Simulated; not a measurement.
Formation energies of neutral defects against the elements (graphite for carbon, diatomic gases, S8), in monoclinic HfO2 (eV), each at one geometry relaxed with PBE and evaluated with PBE, r2SCAN. Cell and caveats: 96-site cell; 2×2×2 shifted k-points; charged states image-corrected; no spin–orbit coupling; no Hubbard U; energies good to tenths of an eV; flagged in the runs: for some of the defects a host whose relaxation on this sampling wasn't shown to rest, a strain field that reaches the edge of the cell.

| defect | PBE | r2SCAN |
|---|---|---|
| C on the O site [the O(2,4-fold) site] | 9.18 | 9.36 |
| Ru on the Hf site | 8.99 | 9.33 |
| B on the Hf site | 6.63 | 7.57 |
| Ti on the Hf site | 1.71 | 1.99 |
| S on the O site [the O(2,4-fold) site] | 5.14 | 5.09 |

PBE less r2SCAN: over the 5 rows with both numbers (drawn at random from the settled rows of this host; unsettled states are left out), mean -0.34 eV, median -0.28 eV, mean size 0.36 eV, from -0.95 to 0.06 eV.
